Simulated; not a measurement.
Phonon-limited resistivity of Li$_{2}$Si (R-3m) against temperature in μΩ·cm, PBEsol, DFPT electron-phonon coupling, linearised Boltzmann equation run with an electronic-structure code, harmonic crystal at a fixed cell. x, y and z are the axes of this cell:
```yaml
crystal:
  lattice:
    - [2.15339, 1.24326, 6.11013]
    - [-2.15339, 1.24326, 6.11013]
    - [0.00000, -2.48652, 6.11013]
  atoms:
    - { symbol: Li, position: [0.35544, 0.35544, 0.35544] }
    - { symbol: Li, position: [0.64456, 0.64456, 0.64456] }
    - { symbol: Li, position: [0.79482, 0.79482, 0.79482] }
    - { symbol: Li, position: [0.20518, 0.20518, 0.20518] }
    - { symbol: Si, position: [0.06199, 0.06199, 0.06199] }
    - { symbol: Si, position: [0.93801, 0.93801, 0.93801] }
```

```csv
T,"ρ (x, y)",ρ (z)
50 K,0.37,1.30
77 K,1.42,4.5
100 K,2.6,8.0
150 K,5.4,?
200 K,?,26
250 K,11.1,35
273 K,12.4,39
300 K,13.9,44
350 K,16.6,53
```

Question: Some entries are withheld; supply them.

Answer: 
- 150 K, ρ (z): 16.8
- 200 K, ρ (x, y): 8.3

A metal at this level (no band gap). Only scattering by harmonic phonons is included (no impurities, grain boundaries, electron-electron scattering or thermal expansion). Spin-orbit coupling is left out. The run warned that the eigensolver left some states short of its tolerance. Halving the electron mesh (24x24x24) moves the resistivity by up to 4 %. Smearing 0.20 eV; phonons on a 4x4x4 q mesh, which this run doesn't test and which matters most at low temperature.

Computed structure with no diffraction record at hand here (it may be known, metastable or hypothetical): Li2Si (R-3m).
